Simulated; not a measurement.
The (101) surface of monoclinic HfO2 in its 1x1 cell (cut with top plane Hf + 2 O, bottom plane Hf + 2 O), outermost plane spacing 0.23 Å in the ideal cut (in the relaxation 2 Hf–O bonds broke)

The numbers are results of r2SCAN, at the PBE geometry (plane waves to 500 eV, PAW), not measurements.

Slab: 42 atoms, Hf14O28, 10.7 Å thick at the start; k 5x3x1, smearing 0.025 eV, dipole-corrected; single point; on the structure that PBE left under its start's symmetry; no spin, no spin-orbit, no U.

```json
{
 "surface energy (mean of both faces)": "1.79 J/m²",
 "ionisation potential (bulk valence edge below the top vacuum level)": "6.38 eV",
 "electron affinity (the ionisation potential less the bulk band gap)": "1.85 eV",
 "cost": "about 5 core-minutes (a rough figure)"
}
```
